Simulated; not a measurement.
Take Pt in the fcc (Cu type) structure (space group Fm-3m, No. 225; relaxed with 0.1 eV smearing) as the base.

```xyz
1
Lattice="0.0000 1.9859 1.9859 1.9859 0.0000 1.9859 1.9859 1.9859 0.0000" Properties=species:S:1:pos:R:3 pbc="T T T"
Pt     0.0000     0.0000     0.0000
```

Cartesian axes are those of the cell as printed.

The values are results of PBE (PAW; 420 eV plane waves; scalar-relativistic without spin-orbit coupling), earlier PAW set, not measurements.

Base values:

The volume per atom comes out as 15.66 Å³.

The change: biaxial strain +0.22 %, plane normal [001], relaxed out of plane (Cartesian); in-plane vectors clamped, the third vector and the atoms free.

**Question.** What happens to the volume per atom and in-plane stress?

**Answer.** The volume per atom rises by 0.020 Å³ (15.66 Å³ → 15.69 Å³); the mean in-plane stress (compression positive) is -0.5 GPa.

Whether these cells are dynamically stable was not tested. The final runs are not spin-polarised.
